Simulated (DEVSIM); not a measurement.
Device: TiN/HfO2/p-In0.53Ga0.47As capacitor, at 250 K.

Layer 1 from the left is HfO2, thickness (nm) 17.0. Layer 2 from the left is In0.53Ga0.47As, thickness (nm) 690, Na (cm⁻³) 6.7e17.

Metal gate on the left, work function 4.7 eV. Fixed charge at the semiconductor interface 0 cm⁻² (in units of +e); interface traps 1.4e10 cm⁻² eV⁻¹, uniform in energy, neutral level at 0.5 of the gap above the valence band.

This is a model device: material constants are rounded textbook-type values typed into the input, and sizes, dopings and lifetimes were drawn at random. Values at 300 K; Nc and Nv go as T^1.5, mobilities as T to minus their exponent, the gap by Varshni's rule with the affinity fixed.

HfO2: gap (eV) 5.7, affinity (eV) 2.5, permittivity 22. In0.53Ga0.47As: gap (eV) 0.74, affinity (eV) 4.51, permittivity 13.9, Nc (cm⁻³) 2.1e17, Nv (cm⁻³) 7.7e18, Varshni α (eV/K) 0.00035, Varshni β (K) 190.

Simulated with DEVSIM: 1D Poisson equation in equilibrium, Boltzmann statistics, complete ionisation; no quantum confinement or tunnelling. Metal contacts follow the ideal Schottky-Mott rule: no Fermi-level pinning, no interface dipoles.

Question: What does the simulation give for the flat-band voltage, the minimum of the low-frequency capacitance?

Answer: flat-band voltage -0.52 V; minimum of the low-frequency capacitance 0.257 μF/cm².
